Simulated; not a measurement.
# CdTe with two functionals, Te → Co

The reference is CdTe in the rock salt structure (space group Fm-3m, No. 225; a = 6.125 Å).

(Cell as relaxed with PBE.)

Levels (PAW): PBE (420 eV, no spin-orbit coupling); PBEsol (420 eV, spin-orbit coupling left out).

Each level relaxes its own structure.

```tsv
base	PBE	PBEsol
volume per atom	28.73 Å³	26.99 Å³
lattice parameter a	6.125 Å	5.999 Å
band gap	zero	zero
```

Modification: Co takes the place of Te on all its sites; the structure is relaxed again.

```csv
quantity,PBE,PBEsol
largest site moment,1.56 μB,(withheld)
volume per atom,18.14 Å³,(withheld)
magnetic state,ferromagnetic,(withheld)
```

Question: Given the PBE results, estimate those of PBEsol.

Answer: 
- largest site moment, PBEsol: 1.44 μB
- volume per atom, PBEsol: 16.88 Å³
- magnetic state, PBEsol: ferromagnetic

PBE's largest site moment lies 0.12 μB above PBEsol's; PBE's volume per atom lies 1.252 Å³ above PBEsol's (7.4 %); the two agree on the magnetic state. Neither level is exact; PBEsol is the comparison here, not a measurement.

The magnetic state is the one reached from the starting moments; the real material's order can differ, and small cells can't hold many antiferromagnetic ones. Stability against distortions was not tested. As relaxed here, CdCo is a hypothetical phase, not in the database extracts checked. Spin-polarised in the final run: PBE CdCo and PBEsol CdCo; the other runs are not. This is not the structure that CdTe has at room temperature and ambient pressure.
